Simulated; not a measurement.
**By hand: reaction energy**

This concerns the reaction energy. Reaction: 3 YSi2 (P6/mmm) → Y3Si5 (P-62m) + Si (diamond). Negative: the products are lower in energy.

Y3Si5 (P-62m), 8 atoms in the cell; this is a cell whose start was taken from, or built on, an entry of a structure database, and that this text hasn't matched to a measured one. Conventional cell: a = b = 6.5912 Å, c = 4.1847 Å, α = β = 90.00°, γ = 120.00°.

YSi2 (P6/mmm), 3 atoms in the cell; this is an idealised AlB2-type cell with every silicon site filled, whereas the real hexagonal yttrium silicide has silicon vacancies, so the reaction energy is that of forming ordered vacancies in the filled cell, not of the decay of a known stable YSi2. Conventional cell: a = 4.100 Å, b = 4.100 Å, c = 3.962 Å, α = 90.00°, β = 90.00°, γ = 120.00°.

The program with PAW potentials; structures come from PBE relaxations, nuclei static, no net charge. The program runs with its default PAW set. Other levels take these structures. The lattices are those relaxed with PBE, so at other levels the solids can be strained, which adds to the spread. A dispersion term (D3(BJ), or D4 for r2SCAN) was computed beside these levels and is taken off wherever the name lacks it.

Total energies of the cells in eV, at zero smearing width. They compare only within one column; the weights balance every element.

| cell | atoms | weight | PBE | LDA |
|---|---|---|---|---|
| Y3Si5 (P-62m) | 8 | +2 | -14730.58941 | -14286.06868 |
| Si (diamond) | 2 | +1 | -1271.61962 | -1217.27963 |
| YSi2 (P6/mmm) | 3 | −6 | -5121.89745 | -4964.68049 |

PBE: 2 × (-14730.58941) + (-1271.61962) − 6 × (-5121.89745) = -1.414 eV; dividing by 2 gives -0.71 eV.

LDA: 2 × (-14286.06868) + (-1217.27963) − 6 × (-4964.68049) = -1.334 eV; dividing by 2 gives -0.67 eV.

What follows from the PBE value: Per mole of the reaction as written, -0.707 eV × 96.485 = -68.2 kJ.
